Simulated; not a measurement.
Start of a relaxation of (Pb,Zr)O2 alloy cell PbZr3O8 (rutile start), prepared with a machine-learned potential:

```yaml
crystal:
  lattice:
    - [4.96968, 4.96968, 0.00000]
    - [-4.97139, 4.97139, 0.00000]
    - [0.00000, 0.00000, 6.63973]
  atoms:
    - { symbol: Zr, position: [0.00000, 0.00000, 0.00131] }
    - { symbol: Pb, position: [0.00000, 0.00000, 0.50002] }
    - { symbol: Zr, position: [0.50000, 0.50000, 0.99637] }
    - { symbol: Zr, position: [0.50000, 0.50000, 0.50299] }
    - { symbol: Pb, position: [0.50000, 0.00000, 0.24792] }
    - { symbol: Zr, position: [0.50000, 0.00000, 0.75367] }
    - { symbol: Zr, position: [0.00000, 0.50000, 0.25075] }
    - { symbol: Zr, position: [0.00000, 0.50000, 0.74917] }
    - { symbol: O, position: [0.30073, 0.00000, 0.99243] }
    - { symbol: O, position: [0.30724, 0.00000, 0.50618] }
    - { symbol: O, position: [0.80495, 0.50000, 0.99986] }
    - { symbol: O, position: [0.80511, 0.50000, 0.50021] }
    - { symbol: O, position: [0.50000, 0.31085, 0.24972] }
    - { symbol: O, position: [0.50000, 0.30469, 0.74972] }
    - { symbol: O, position: [0.00000, 0.80175, 0.24323] }
    - { symbol: O, position: [0.00000, 0.80131, 0.75755] }
    - { symbol: O, position: [0.50000, 0.68915, 0.24972] }
    - { symbol: O, position: [0.50000, 0.69531, 0.74972] }
    - { symbol: O, position: [0.00000, 0.19825, 0.24323] }
    - { symbol: O, position: [0.00000, 0.19869, 0.75755] }
    - { symbol: O, position: [0.69928, 0.00000, 0.99243] }
    - { symbol: O, position: [0.69276, 0.00000, 0.50618] }
    - { symbol: O, position: [0.19505, 0.50000, 0.99986] }
    - { symbol: O, position: [0.19489, 0.50000, 0.50021] }
```

Level of theory: PBE (plane waves to 420 eV, PAW). No spin–orbit coupling. Its k-point mesh 4×4×4, Fermi–Dirac width 0.01 eV.

Held fixed: nothing of the cell; free forces relaxed under 0.03 eV/Å.

Task: What does it relax into, and how much energy is released?

Result: The energy falls by 0.078 eV, and the end has space group Pmm2, which the start had and the run cannot lower.

```yaml
crystal:
  lattice:
    - [4.93993, 4.93993, 0.00000]
    - [-4.94374, 4.94374, 0.00000]
    - [0.00000, 0.00000, 6.62193]
  atoms:
    - { symbol: Zr, position: [0.00000, 0.00000, 0.99928] }
    - { symbol: Pb, position: [0.00000, 0.00000, 0.49954] }
    - { symbol: Zr, position: [0.50000, 0.50000, 0.99684] }
    - { symbol: Zr, position: [0.50000, 0.50000, 0.50364] }
    - { symbol: Pb, position: [0.50000, 0.00000, 0.24766] }
    - { symbol: Zr, position: [0.50000, 0.00000, 0.75448] }
    - { symbol: Zr, position: [0.00000, 0.50000, 0.24993] }
    - { symbol: Zr, position: [0.00000, 0.50000, 0.75016] }
    - { symbol: O, position: [0.30158, 0.00000, 0.99029] }
    - { symbol: O, position: [0.30840, 0.00000, 0.50917] }
    - { symbol: O, position: [0.80587, 0.50000, 0.99976] }
    - { symbol: O, position: [0.80693, 0.50000, 0.50014] }
    - { symbol: O, position: [0.50000, 0.31245, 0.25031] }
    - { symbol: O, position: [0.50000, 0.30719, 0.75057] }
    - { symbol: O, position: [0.00000, 0.80167, 0.24024] }
    - { symbol: O, position: [0.00000, 0.80100, 0.75875] }
    - { symbol: O, position: [0.50000, 0.68755, 0.25031] }
    - { symbol: O, position: [0.50000, 0.69281, 0.75057] }
    - { symbol: O, position: [0.00000, 0.19833, 0.24024] }
    - { symbol: O, position: [0.00000, 0.19900, 0.75875] }
    - { symbol: O, position: [0.69842, 0.00000, 0.99029] }
    - { symbol: O, position: [0.69160, 0.00000, 0.50917] }
    - { symbol: O, position: [0.19413, 0.50000, 0.99976] }
    - { symbol: O, position: [0.19307, 0.50000, 0.50014] }
```
